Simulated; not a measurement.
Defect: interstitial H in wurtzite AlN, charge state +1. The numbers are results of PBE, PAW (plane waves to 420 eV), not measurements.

Settings: 72 host sites, the relaxed PBE lattice, the Γ point alone, smearing 0.01 eV, spin-restricted, no image-charge correction. Static, classical nuclei. The charge state is imposed; whether it is stable for some Fermi level was not computed. Sites that were not tried may lie lower. The start lies 0.15 eV above the lowest site run (PBE).

Barriers: single points on a 2×2×2 k-point mesh shifted by half a step along c at the bands' geometries (they differ from the bands' own by up to 0.05 eV, and are uncertain by about as much).

The step: a direct jump of one H atom. Atoms about the jump, Cartesian Å from the middle of the jump, before and after:

```tsv
atom	x0	y0	z0	x1	y1	z1
H1	0.62	0.00	0.00	-0.62	0.00	0.00
N2	-1.55	-0.55	0.41	-1.46	-0.48	0.37
N3	1.46	-0.48	0.37	1.55	-0.55	0.41
Al4	-0.09	-1.54	1.08	0.09	-1.54	1.08
Al5	1.60	1.39	1.08	1.57	1.27	1.01
Al6	-1.57	1.27	1.01	-1.60	1.39	1.08
Al7	-1.57	-0.55	-1.53	-1.60	-0.56	-1.70
Al8	1.60	-0.56	-1.70	1.57	-0.55	-1.53
N9	0.01	2.16	0.41	-0.01	2.16	0.41
N10	0.00	-1.45	-2.11	0.00	-1.45	-2.11
Al11	0.00	2.17	-1.53	0.00	2.17	-1.53
N12	-0.01	-1.45	2.95	0.01	-1.45	2.95
N13	0.00	-3.27	0.41	0.00	-3.27	0.41
N14	1.57	1.26	-2.11	1.56	1.26	-2.09
N15	-1.56	1.26	-2.09	-1.57	1.26	-2.11
Al16	3.15	-1.46	0.99	3.15	-1.44	0.99
Al17	-3.15	-1.44	0.99	-3.15	-1.46	0.99
Al18	0.00	-3.26	-1.52	0.00	-3.26	-1.52
N19	1.57	1.27	2.95	1.56	1.26	2.92
N20	-1.56	1.26	2.92	-1.57	1.27	2.95
```

**Question.** Give the saddle-point geometry and the barrier.

**Answer.** 
```csv
atom,x,y,z
H1,0.00,-0.22,0.16
N2,-1.37,-0.49,0.36
N3,1.36,-0.49,0.36
Al4,0.00,-1.64,1.14
Al5,1.54,1.33,1.01
Al6,-1.55,1.33,1.01
Al7,-1.55,-0.53,-1.60
Al8,1.54,-0.53,-1.60
N9,0.00,2.23,0.40
N10,0.00,-1.46,-2.14
Al11,0.00,2.20,-1.53
N12,0.00,-1.47,2.98
N13,0.00,-3.32,0.40
N14,1.55,1.28,-2.11
N15,-1.56,1.28,-2.11
Al16,3.11,-1.43,0.97
Al17,-3.12,-1.43,0.97
Al18,0.00,-3.26,-1.54
N19,1.55,1.28,2.91
N20,-1.56,1.28,2.91
```
It lies 0.72 eV above the start and 0.72 eV above the end. The saddle point's order was not checked, and it lies on a symmetry element of the cell, where a band can be held.
